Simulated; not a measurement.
Start of a relaxation of (Ge)3/(GaAs)15 zinc blende (110) superlattice on InP:

```xyz
36
Lattice="4.2148 0.0000 0.0000 0.0000 5.9557 0.0000 0.0000 0.0000 35.6786" Properties=species:S:1:pos:R:3 pbc="T T T"
Ge     0.0000     0.0000     0.0000
Ge     2.1074     1.4889     0.0000
Ge     2.1074     2.9779     1.9872
Ge     0.0000     4.4668     1.9872
Ge     0.0000     0.0000     3.9743
Ge     2.1074     1.4889     3.9743
Ga     2.1074     2.9779     5.9585
As     0.0000     4.4668     5.9585
Ga     0.0000     0.0000     7.9396
As     2.1074     1.4889     7.9396
Ga     2.1074     2.9779     9.9207
As     0.0000     4.4668     9.9207
Ga     0.0000     0.0000    11.9019
As     2.1074     1.4889    11.9019
Ga     2.1074     2.9779    13.8830
As     0.0000     4.4668    13.8830
Ga     0.0000     0.0000    15.8642
As     2.1074     1.4889    15.8642
Ga     2.1074     2.9779    17.8453
As     0.0000     4.4668    17.8453
Ga     0.0000     0.0000    19.8265
As     2.1074     1.4889    19.8265
Ga     2.1074     2.9779    21.8076
As     0.0000     4.4668    21.8076
Ga     0.0000     0.0000    23.7888
As     2.1074     1.4889    23.7888
Ga     2.1074     2.9779    25.7699
As     0.0000     4.4668    25.7699
Ga     0.0000     0.0000    27.7510
As     2.1074     1.4889    27.7510
Ga     2.1074     2.9779    29.7322
As     0.0000     4.4668    29.7322
Ga     0.0000     0.0000    31.7133
As     2.1074     1.4889    31.7133
Ga     2.1074     2.9779    33.6945
As     0.0000     4.4668    33.6945
```

The numbers are results of PBE (plane waves to 420 eV, PAW), not measurements. Scalar-relativistic, without spin–orbit coupling. Its k-point mesh 7×5×1, Fermi–Dirac width 0.01 eV.

Held fixed: cell quantities a, b, angles; free forces relaxed under 0.02 eV/Å.

Task: What does it relax into, and how much energy is released?

Result: The energy falls by 0.181 eV, and the end has space group Pmm2, which the start had and the run cannot lower.

```xyz
36
Lattice="4.2148 0.0000 0.0000 0.0000 5.9557 0.0000 0.0000 0.0000 36.0775" Properties=species:S:1:pos:R:3 pbc="T T T"
Ge     0.0000    -0.0437     0.0319
Ge     2.1074     1.4104    -0.0356
Ge     2.1074     2.8640     2.0094
Ge     0.0000     4.3251     2.0094
Ge     0.0000    -0.0437     3.9869
Ge     2.1074     1.4104     4.0543
Ga     2.1074     2.9750     6.0136
As     0.0000     4.4525     6.0411
Ga     0.0000     0.0517     8.0377
As     2.1074     1.5033     8.0516
Ga     2.1074     3.0139    10.0540
As     0.0000     4.4697    10.0332
Ga     0.0000     0.0348    12.0395
As     2.1074     1.4911    12.0501
Ga     2.1074     3.0118    14.0496
As     0.0000     4.4687    14.0424
Ga     0.0000     0.0341    16.0447
As     2.1074     1.4907    16.0485
Ga     2.1074     3.0118    18.0483
As     0.0000     4.4686    18.0465
Ga     0.0000     0.0339    20.0481
As     2.1074     1.4907    20.0481
Ga     2.1074     3.0118    22.0479
As     0.0000     4.4686    22.0497
Ga     0.0000     0.0341    24.0515
As     2.1074     1.4907    24.0478
Ga     2.1074     3.0118    26.0467
As     0.0000     4.4687    26.0539
Ga     0.0000     0.0348    28.0567
As     2.1074     1.4911    28.0461
Ga     2.1074     3.0139    30.0422
As     0.0000     4.4697    30.0630
Ga     0.0000     0.0517    32.0585
As     2.1074     1.5033    32.0447
Ga     2.1074     2.9750    34.0826
As     0.0000     4.4525    34.0551
```
